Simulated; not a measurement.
Migration barriers: interstitial Pd in silicon, neutral cell

Consider interstitial Pd in silicon, neutral cell. Calculation: PBE, PAW (plane waves to 420 eV).

Cell of 64 host sites held at the relaxed PBE lattice; a 2×2×2 k-point mesh shifted by half a step; Fermi-Dirac width 0.01 eV, spin-restricted; finite-size errors left in. No zero-point or tunnelling terms. The charge state is imposed; whether it is stable for some Fermi level was not computed. Sites that were not tried may lie lower.

Barriers: single points on a 3×3×3 k-point mesh shifted by half a step at the bands' geometries.

```
Route                           Start site over the lowest site run (eV)  Hop (Å)  Forward barrier (eV)  Backward barrier (eV)       Neighbours at the start  Neighbours at the saddle                        Saddle order  Forward, on the band's own sampling (eV)…
------------------------------  ----------------------------------------  -------  --------------------  ---------------------  ----------------------------  ------------------------  ----------------------------------  ----------------------------------------…
Pd moves alone to another site                                      0.00     2.36                  0.19                   0.19  4 Si at 2.47, 6 Si at 2.75 Å            6 Si at 2.41 Å  not checked, on a symmetry element                                      0.19…
```

Paths come from CI-NEB runs.  A band can be held on a symmetry element, so unchecked saddle points there may be too high.
